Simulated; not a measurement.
Some atoms of an NVE trajectory of Ru (hcp), cell Ru48, with the crystal as the starting point, held near 2 GPa [in the run: it stayed crystalline; mean temperature 303 K (target 300 K); density 12.23 g/cm³; mean pressure 2.5 GPa against a target of 2]; time step 4.0 fs, velocity Verlet. Level of theory: PBE (plane waves, PAW). On the run's last frame a denser k-mesh moved the forces by 0.077 eV/Å rms, the static pressure by 0.39 GPa and the free energy by 11 meV/atom, which is about how far such values are converged.

| atom | mass (u) | x y z (Å) | v (Å/fs) | F (eV/Å) |
|---|---|---|---|---|
| Ru5 | 101.070 | 1.34920 0.70876 7.43388 | 0.001456 0.001440 -0.001172 | 0.3452 -0.0847 0.6143 |
| Ru17 | 101.070 | 4.07517 0.61379 3.09586 | -0.002136 0.001346 0.001055 | 0.0859 0.7188 1.2015 |
| Ru25 | 101.070 | 4.03977 5.33727 3.21400 | -0.002469 -0.000055 0.001266 | 0.2956 0.4490 -0.9543 |
| Ru30 | 101.070 | 2.71456 6.18187 5.33859 | 0.000423 -0.002727 -0.001101 | -0.5189 0.1980 -0.6967 |
| Ru44 | 101.070 | 6.68867 8.55912 1.04861 | -0.001744 0.000923 0.002737 | 1.3180 -0.1377 -0.6944 |
| Ru48 | 101.070 | 6.78130 8.56287 5.27483 | 0.002602 0.000831 0.000878 | -0.1781 -0.6088 0.6091 |

### Question
Give their positions one step later.

### Answer
x' = x + vΔt + FΔt²/(2m), with 1 eV/(Å·u) = 0.0096485 Å/fs².
```csv
atom,x' y' z' (Å)
Ru5,1.35529 0.71445 7.42966
Ru17,4.06670 0.61973 3.10100
Ru25,4.03012 5.33739 3.21833
Ru30,2.71586 6.17111 5.33365
Ru44,6.68270 8.56271 1.05903
Ru48,6.79157 8.56573 5.27880
```
